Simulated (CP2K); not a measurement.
# A self-consistent single point of a (001) slab of Pd (cut from a parent of space group no. 225; 4 atoms in the cell) with CP2K

Computed with PBE, GPW, DZVP-MOLOPT-SR-GTH basis, GTH-PBE potentials (GTH_POTENTIALS) (CP2K).

Input:

```
&GLOBAL
  PROJECT calc
  RUN_TYPE ENERGY_FORCE
  PRINT_LEVEL MEDIUM
&END GLOBAL
&FORCE_EVAL
  METHOD Quickstep
  STRESS_TENSOR ANALYTICAL
  &DFT
    BASIS_SET_FILE_NAME BASIS_MOLOPT
    POTENTIAL_FILE_NAME GTH_POTENTIALS
    &QS
      METHOD GPW
      EPS_DEFAULT 1E-11
    &END QS
    &MGRID
      CUTOFF 500
      REL_CUTOFF 50
      NGRIDS 5
    &END MGRID
    &SCF
      SCF_GUESS ATOMIC
      EPS_SCF 1E-6
      MAX_SCF 100
      ADDED_MOS 12
      &DIAGONALIZATION
        ALGORITHM STANDARD
      &END DIAGONALIZATION
      &MIXING
        METHOD BROYDEN_MIXING
        ALPHA 0.3
        NBUFFER 8
      &END MIXING
      &SMEAR ON
        METHOD FERMI_DIRAC
        ELECTRONIC_TEMPERATURE [K] 580.23
      &END SMEAR
    &END SCF
    &KPOINTS
      SCHEME MONKHORST-PACK 11 11 1
    &END KPOINTS
    &XC
      &XC_FUNCTIONAL PBE
      &END XC_FUNCTIONAL
    &END XC
    &PRINT
      &MO
        EIGENVALUES T
        OCCUPATION_NUMBERS T
        NDIGITS 8
        FILENAME mo
        &EACH
          QS_SCF 0
        &END EACH
        ADD_LAST NUMERIC
      &END MO
      &MULLIKEN ON
      &END MULLIKEN
    &END PRINT
  &END DFT
  &SUBSYS
    &CELL
      A 2.71482700 0.00000000 0.00000000
      B -2.71482700 2.71482700 0.00000000
      C 0.00000000 0.00000000 21.87600000
      PERIODIC XYZ
    &END CELL
    &COORD
      SCALED
      Pd       0.00000000     0.00000000     0.45523400
      Pd       1.00000000     0.50000000     0.36569800
      Pd       0.00000000     0.00000000     0.63430200
      Pd       1.00000000     0.50000000     0.54476600
    &END COORD
    &KIND Pd
      BASIS_SET DZVP-MOLOPT-SR-GTH
      POTENTIAL GTH-PBE-q18
    &END KIND
  &END SUBSYS
  &PRINT
    &FORCES ON
    &END FORCES
    &STRESS_TENSOR ON
    &END STRESS_TENSOR
  &END PRINT
&END FORCE_EVAL
```

Output (repeated stretches shortened):

```
 GLOBAL| Method name                                                        CP2K
 GLOBAL| Project name                                                       calc
 GLOBAL| Run type                                                   ENERGY_FORCE

 CELL| Volume [angstrom^3]:                                           161.232369
 CELL| Vector a [angstrom]:       2.715     0.000     0.000   |a| =     2.714827
 CELL| Vector b [angstrom]:      -2.715     2.715     0.000   |b| =     3.839345
 CELL| Vector c [angstrom]:       0.000     0.000    21.876   |c| =    21.876000
 CELL| Angle (b,c), alpha [degree]:                                    90.000000
 CELL| Angle (a,c), beta  [degree]:                                    90.000000
 CELL| Angle (a,b), gamma [degree]:                                   135.000000
 CELL| Numerically orthorhombic:                                              NO
 CELL| Periodicity                                                           XYZ

 DFT| Spin restricted Kohn-Sham (RKS) calculation                            RKS
 DFT| Multiplicity                                                             1
 DFT| Number of spin states                                                    1
 DFT| Charge                                                                   0
 DFT| XC density smoothing                                                  NONE
 DFT| XC derivatives                                                          PW

 QS| Method:                                                                 GPW
 QS| Density plane wave grid type                        NON-SPHERICAL FULLSPACE
 QS| Number of grid levels:                                                    5
 QS| Density cutoff [a.u.]:                                                250.0
 QS| Multi grid cutoff [a.u.]: 1) grid level                               250.0
   [... lines left out ...]
 BRILLOUIN| Wavefunction type                                            COMPLEX
 BRILLOUIN| List of Kpoints [2 Pi/Bohr]                                       61
 BRILLOUIN| Number           Weight            X              Y              Z
 BRILLOUIN|     1           0.01653       -0.45455       -0.45455        0.00000
 BRILLOUIN|     2           0.01653       -0.45455       -0.36364        0.00000
 BRILLOUIN|     3           0.01653       -0.45455       -0.27273        0.00000
   [... 58 lines left out ...]
 *******************************************************************************

 Extrapolation method: initial_guess

 Re-scaling the density matrix to get the right number of electrons
                  # Electrons              Trace(P)               Scaling factor
                           72                72.000                        1.000

 Number of electrons:                                                         72
 Number of occupied orbitals:                                                 36
 Number of molecular orbitals:                                                48

 Number of orbital functions:                                                100
 Number of independent orbital functions:                                    100
 SCF WAVEFUNCTION OPTIMIZATION

  Step     Update method      Time    Convergence         Total energy    Change
     1 NoMix/Diag. 0.30E+00      -     0.42907827      -509.6486121177 -5.10E+02
     2 Broy./Diag. 0.30E+00      -     0.29788609      -517.5630674324 -7.91E+00
     3 Broy./Diag. 0.30E+00      -     0.39638785      -510.2034768696  7.36E+00
     4 Broy./Diag. 0.30E+00      -     0.24943242      -509.6055590384  5.98E-01
     5 Broy./Diag. 0.30E+00      -     0.02569221      -508.5835276923  1.02E+00
     6 Broy./Diag. 0.30E+00      -     0.01014041      -508.8896706150 -3.06E-01
     7 Broy./Diag. 0.30E+00      -     0.00548179      -508.9470142166 -5.73E-02
   [... 13 lines left out ...]
    21 Broy./Diag. 0.30E+00      -     0.00000506      -508.9661754536  1.17E-06
    22 Broy./Diag. 0.30E+00      -     0.00000506      -508.9661833811 -7.93E-06
    23 Broy./Diag. 0.30E+00      -     0.00000364      -508.9661693246  1.41E-05
    24 Broy./Diag. 0.30E+00      -     0.00000171      -508.9661721442 -2.82E-06
    25 Broy./Diag. 0.30E+00      -     0.00000021      -508.9661742450 -2.10E-06
  *** SCF run converged in    25 steps ***

  Electronic density on regular grids:        -72.0000000003       -0.0000000003
  Core density on regular grids:               71.9999999997       -0.0000000003
  Total charge density on r-space grids:       -0.0000000006
  Total charge density g-space grids:          -0.0000000006

  Overlap energy of the core charge distribution:               0.00000000000000
  Self energy of the core charge distribution:               -891.69475643645399
  Core Hamiltonian energy:                                    211.45043723217199
  Hartree energy:                                             221.79791487451203
  Exchange-correlation energy:                                -50.51696996645574
  Electronic entropic energy:                                  -0.00279994832198
  Fermi energy:                                                 0.08575199981018

  Total energy:                                              -508.96617424498544
  Total energy (extrapolated to T->0):                       -508.96477427082442

                     Mulliken Population Analysis

 #  Atom  Element  Kind  Atomic population                           Net charge
       1     Pd       1         17.994368                              0.005632
       2     Pd       1         18.005632                             -0.005632
       3     Pd       1         18.005632                             -0.005632
       4     Pd       1         17.994368                              0.005632
 # Total charge                             72.000000                 -0.000000

 ENERGY| Total FORCE_EVAL ( QS ) energy [hartree]           -508.966175742399571

 FORCES| Atomic forces [hartree/bohr]
 FORCES|   Atom     x               y               z               |f|
 FORCES|      1  1.58884695E-13  3.93435271E-14 -1.59300229E-03   1.59300229E-03
 FORCES|      2 -1.71889968E-13 -8.34810994E-14 -9.24978418E-03   9.24978418E-03
 FORCES|      3 -1.22406274E-13  1.68608201E-13  9.24978771E-03   9.24978771E-03
 FORCES|      4 -4.53104721E-15 -1.55005419E-13  1.59299877E-03   1.59299877E-03
 FORCES| Sum    -1.39942594E-13 -3.05347901E-14  2.86839996E-13
 FORCES| Total atomic force                                       3.20614233E-13

 STRESS| Analytical stress tensor [bar]
 STRESS|                        x                   y                   z
 STRESS|      x        2.21858101436E+04   1.76008778247E+00   1.20994089558E-07
 STRESS|      y        1.76008778247E+00   2.21865824416E+04  -2.34141130291E-07
 STRESS|      z        1.20994089558E-07  -2.34141130291E-07   2.94674913973E+04
 STRESS| 1/3 Trace                                             2.46132946608E+04
```

The run converged in 25 iterations.

The starting cell comes from a database of computed structures (which also holds hypothetical and non-ambient phases and stackings), without a prior relaxation at this level. The slab is cut from that crystal, and its faces are unrelaxed. Its lattice was rescaled in the plane by a random factor within 2.5 % of one. Spin polarisation is off. Values carry the incompleteness of an atom-centred basis.

Cost on one core of a shared machine: roughly 70 s.
